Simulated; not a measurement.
**ZnTe under load (space group I-4m2): band-edge transport data**

Given:

```yaml
crystal:
  lattice:
    - [0.00000, 3.08295, 2.98484]
    - [3.08295, 0.00000, 2.98484]
    - [3.08295, 3.08295, 0.00000]
  atoms:
    - { symbol: Zn, position: [0.50000, 0.50000, 0.50000] }
    - { symbol: Te, position: [0.25000, 0.25000, 0.25000] }
```

All values below come from r2SCAN with spin-orbit coupling, rigid bands (plane waves, PAW). Condition of this run: uniaxial stress zz = 1 GPa (compression positive) (the target of the relaxation). Geometry: cell and atoms relaxed with r2SCAN, then loaded as said.

```yaml
band_gap: 1.50 eV
electron conductivity mass (300 K, dilute): 0.119 mₑ
hole conductivity mass (300 K, dilute): 0.50 (x), 0.50 (y), 0.33 (z) mₑ
effective density of states N_c (300 K): 9.5e17 cm⁻³
effective density of states N_v (300 K): 5.7e18 cm⁻³
density_of_states_mass_electrons: 0.112 mₑ
density_of_states_mass_holes: 0.37 mₑ
Seebeck coefficient, n-type 1e19 cm⁻³, 300 K: -74 μV/K
Seebeck coefficient, p-type 1e19 cm⁻³, 300 K: 224 μV/K
best p-type power factor at 300 K for τ = 10 fs (best axis; densities from 1e16 to 1e21 cm⁻³ tried, whether or not they can be reached): 5.5 μW/(cm·K²) at 1e20 cm⁻³
```

Rigid bands; masses and Seebeck coefficients take one relaxation time τ for all states and one kind of carrier; polarons and phonon drag are left out.
